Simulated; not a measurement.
```
CELL_PARAMETERS angstrom
      5.33817     0.00961     0.20099
      0.01470    10.21296    -0.06066
      0.38793    -0.06211    10.17806
ATOMIC_POSITIONS crystal
  Zr 0.52179 0.39945 0.15663
  Zr 0.53715 0.37229 0.63453
  Zr 0.55158 0.86312 0.12417
  Zr 0.52366 0.90197 0.65367
  Zr 0.98226 0.37038 0.37978
  Zr 0.94625 0.36100 0.88822
  Zr 0.94807 0.85828 0.39224
  Zr 0.98937 0.85211 0.86305
  Zr 0.48349 0.14167 0.37221
  Zr 0.44869 0.13876 0.89418
  Zr 0.44185 0.64310 0.39273
  Zr 0.48589 0.63324 0.86276
  Zr 0.02166 0.10168 0.15744
  Zr 0.04751 0.14021 0.62869
  Zr 0.04598 0.63739 0.12374
  Si 0.05420 0.60477 0.64334
  O  0.86967 0.47319 0.06539
  O  0.88275 0.48323 0.57047
  O  0.88716 0.95581 0.04664
  O  0.88399 0.97127 0.56711
  O  0.65750 0.47854 0.33148
  O  0.63263 0.46005 0.80696
  O  0.69266 0.98729 0.28418
  O  0.66516 0.96216 0.82531
  O  0.16422 0.02585 0.32614
  O  0.19121 0.01139 0.78346
  O  0.18581 0.51810 0.28279
  O  0.12412 0.53129 0.79491
  O  0.37869 0.02827 0.06844
  O  0.38916 0.04799 0.54962
  O  0.36626 0.53146 0.03828
  O  0.35761 0.53943 0.57266
  O  0.27516 0.26161 0.25043
  O  0.26923 0.26730 0.75795
  O  0.26704 0.77104 0.25854
  O  0.29269 0.75660 0.73899
  O  0.11611 0.22076 0.99607
  O  0.24073 0.27906 0.50319
  O  0.24558 0.76823 0.99567
  O  0.09349 0.71066 0.50518
  O  0.62070 0.27213 0.00347
  O  0.74428 0.24082 0.50578
  O  0.74135 0.72555 0.99192
  O  0.60112 0.79073 0.48722
  O  0.78019 0.24627 0.25272
  O  0.77090 0.22234 0.76111
  O  0.76867 0.73048 0.25238
  O  0.81478 0.71164 0.73014
```

Level of theory: PBE (plane waves to 420 eV, PAW). Scalar-relativistic, without spin–orbit coupling; PBE gaps are too small against experiment. Its k-point mesh 4×2×2, Fermi–Dirac width 0.01 eV.

### Question
Give the composition and order of this alloy cell, and its volume, bond lengths and gap.

### Answer
A 48-atom cell of (Zr,Si)O2 started in the polar orthorhombic (Pca2_1) structure, site fractions Zr 0.938, Si 0.062, short-range order -0.07 in the first shell of the mixed sites (0 is random, a negative value favours unlike neighbours), space group P1 at the end.
| Property | Value |
|---|---|
| volume per atom | 11.54 Å³ |
| O–Zr bonds | 2.182 Å on average, from 1.992 to 2.647 (105) |
| O–Si bonds | 1.800 Å on average, from 1.737 to 1.846 (5) |
| check of the structure type | not passed: over a tenth of the atoms count other neighbours than the ideal type within 1.2 times their shortest bond (scaled by covalent radii), so no mixing enthalpy is given |
| PBE gap over the mesh and listed points off it | 3.72 eV |
